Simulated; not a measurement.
**SiH4 on monolayer 1H MoS2, one in a 3x3 cell, started at the site 'hollow S-S-S'**

Host crystal: monolayer 1H MoS2, with a band gap (PBE, scalar-relativistic without spin-orbit coupling).

All values below come from PBE with D3(BJ) dispersion (plane waves to 420 eV, PAW).

Set-up: 32 atoms; mesh 2x2x1; 0.01 eV smearing; dipole correction on; 1 atoms held, the rest relaxed; held to the part of the start's symmetry that mesh and held atoms allow; no spin, no spin-orbit, no U. At the end no host atom lies within bonding distance. In D3-corrected PBE it is, or lies within 0.03 eV of, the lowest of the starts that converged.

The adsorption energy against SiH4(g) is -0.25 eV and the change of the step from the bottom to the top vacuum level, against the clean slab is -0.029 eV. The energy released by relaxation comes out as 0.39 eV, the height of the binding atom over the mean of the host atoms within 0.3 Å of the top one comes out as 3.356 Å and the nearest host atoms of the binding atom comes out as S at 3.83 Å, S at 3.83 Å, S at 3.83 Å. The largest move of a host atom comes out as 0.01 Å and the cost is about 11 core-minutes (a rough figure).

A negative adsorption energy means that the adsorbate is more stable on the surface than in its reference.
